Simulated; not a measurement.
Base system: CdS in the wurtzite structure (space group P6_3mc, No. 186; a = 4.196 Å, c = 6.830 Å).

The change: a negative pressure, −1 GPa.

Levels (PAW): PBE (420 eV, spin-orbit coupling left out); PBE+SOC (420 eV, with spin-orbit coupling).

The geometry is relaxed with PBE.

- PBE band gap: 1.06 eV
- PBE valence-band top at Γ: 0.00, 0.00, -0.04 eV
- PBE width of the top valence band: 1.50 eV

Task: How does going to PBE+SOC change the band gap, valence-band top at Γ and width of the top valence band?

Result: The band gap decreases by 0.01 eV to 1.05 eV; the valence-band top at Γ (three highest Kramers pairs, from the VBM) goes from 0.00, 0.00, -0.04 eV to 0.00, -0.02, -0.07 eV; the width of the top valence band is nearly the same (1.50 eV against 1.51 eV).

Single points use the geometry relaxed with PBE. The spin-orbit shifts are approximate. Load acts through the strain it causes; cell and atoms are relaxed under it. No phonon test of stability was made.
